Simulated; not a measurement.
Base system: PbI2 in the CdI2 type structure (space group P-3m1, No. 164; a = 4.560 Å, c = 7.054 Å).

Method: r2SCAN+rVV10, PAW, cutoff 500 eV, no spin-orbit coupling.

One change was made to it. Results:

```tsv
quantity	base	after
band gap	2.58 eV	1.29 eV
c/a ratio	1.547	1.634
volume per atom	42.34 Å³	32.35 Å³
```

Task: What was done to the base?
A) pressure 45 GPa
B) pressure 18 GPa
C) pressure 4.2 GPa
D) pressure 9 GPa

Result: D, pressure 9 GPa. For comparison, the band gap in the other runs: pressure 45 GPa gives zero; pressure 4.2 GPa gives 2.29 eV; pressure 18 GPa gives zero.

The mesh was chosen for an insulator and is coarse for the gapless case. From pressure 45 GPa on, the axis ratios lie over 15 % from the base's, so the cell there is far from its starting form. With I and Pb present, leaving out spin-orbit coupling can change the band edges. Load acts through the strain it causes; cell and atoms are relaxed under it. Whether these cells are dynamically stable was not tested. No other phases were tried under pressure. All final runs are without spin polarisation. A zero or small gap of PbI2 under pressure 18 GPa can be the functional's error rather than a property of the material.
